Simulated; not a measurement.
Start of a relaxation of (Hf,Sn)O2 alloy cell Hf7SnO16 (polar orthorhombic (Pca2_1) start), prepared with a machine-learned potential:

```
CELL_PARAMETERS angstrom
      5.33226    -0.00509     0.02192
     -0.00974    10.09983    -0.04166
      0.02109    -0.02093     5.10373
ATOMIC_POSITIONS crystal
  Hf 0.53344 0.36956 0.26025
  Hf 0.53482 0.86682 0.26947
  Hf 0.96309 0.36797 0.76271
  Hf 0.96674 0.86525 0.76665
  Hf 0.46732 0.13193 0.76315
  Hf 0.46639 0.63309 0.76305
  Sn 0.04553 0.12805 0.27488
  Hf 0.03517 0.63216 0.26530
  O  0.86362 0.47111 0.11056
  O  0.86165 0.97050 0.11314
  O  0.63883 0.46920 0.61028
  O  0.63968 0.96750 0.61594
  O  0.14110 0.02787 0.62117
  O  0.13826 0.53128 0.61132
  O  0.36843 0.03000 0.11528
  O  0.36394 0.53071 0.10906
  O  0.28306 0.26617 0.51127
  O  0.27830 0.76532 0.51033
  O  0.20643 0.26227 0.00743
  O  0.22201 0.76529 0.01040
  O  0.70197 0.24425 0.98801
  O  0.72155 0.73623 0.00950
  O  0.78114 0.23428 0.49349
  O  0.77752 0.73319 0.50936
```

Computed with PBE (plane waves to 420 eV, PAW). Scalar-relativistic, without spin–orbit coupling. Its k-point mesh 4×2×4, Fermi–Dirac width 0.01 eV.

Held fixed: nothing of the cell; free forces relaxed under 0.03 eV/Å.

**Question.** What does it relax into, and how much energy is released?

**Answer.** The energy falls by 0.060 eV, and the end has space group P1.

```
CELL_PARAMETERS angstrom
      5.36565    -0.01118     0.07245
     -0.02161    10.14336    -0.06262
      0.06953    -0.03152     5.12151
ATOMIC_POSITIONS crystal
  Hf 0.53182 0.37258 0.26317
  Hf 0.53657 0.86936 0.27226
  Hf 0.96459 0.36554 0.75931
  Hf 0.96830 0.86371 0.76790
  Hf 0.46735 0.13265 0.76199
  Hf 0.46800 0.63391 0.76107
  Sn 0.05089 0.12487 0.28063
  Hf 0.03548 0.63022 0.26679
  O  0.86374 0.47279 0.10720
  O  0.86443 0.97144 0.11569
  O  0.64533 0.47069 0.60587
  O  0.64328 0.96730 0.61883
  O  0.14296 0.02695 0.62070
  O  0.14446 0.53000 0.60793
  O  0.37322 0.03035 0.11534
  O  0.36288 0.52966 0.10428
  O  0.28242 0.26680 0.51423
  O  0.27853 0.76636 0.51353
  O  0.19312 0.25804 0.00970
  O  0.21782 0.76430 0.01274
  O  0.68741 0.25167 0.98000
  O  0.71732 0.73694 0.01224
  O  0.78231 0.23153 0.48795
  O  0.77777 0.73236 0.51264
```
